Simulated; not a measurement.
A 32-atom cell of Cd(Se,Te) started in the zinc blende structure, site fractions Se 0.625, Te 0.375, short-range order -0.07 among the nearest mixed sites of the first mixed sublattice (0 is random, a negative value favours unlike neighbours), space group R3 at the end, an ordered arrangement that its symmetry holds. The mixed sublattice has 16 sites.

The mixing enthalpy is taken against the end members in the zinc blende type (which need not be the stable form of CdSe), relaxed in the same cell and mesh.

Computed with PBE (plane waves to 420 eV, PAW). No spin–orbit coupling; with elements this heavy it can move edges by tenths of an eV. Its k-point mesh 3×3×3, Fermi–Dirac width 0.01 eV.

```json
[
 {"cell": "CdSe", "energy at zero smearing (eV)": "-219596.740", "PBE gap (eV)": "0.495"},
 {"cell": "CdTe", "energy at zero smearing (eV)": "-243765.424", "PBE gap (eV)": "0.583"},
 {"cell": "Cd8Se5Te3", "energy at zero smearing (eV)": "-228659.686", "PBE gap (eV)": "0.386"}
]
```

Question: Work out the mixing enthalpy per mixed site and the interaction parameter Ω of a regular solution, and the gap bowing b.

Answer: With x = 6/16 of the second end member, ΔH = [-228659.686 − 10/16 × (-219596.740) − 6/16 × (-243765.424)] / 16 = 19.4 meV against the separate end members. Ω = ΔH / x(1 − x) = 83 meV. b = [10/16 × 0.495 + 6/16 × 0.583 − 0.386] / x(1 − x) = 0.61 eV, from this one cell.
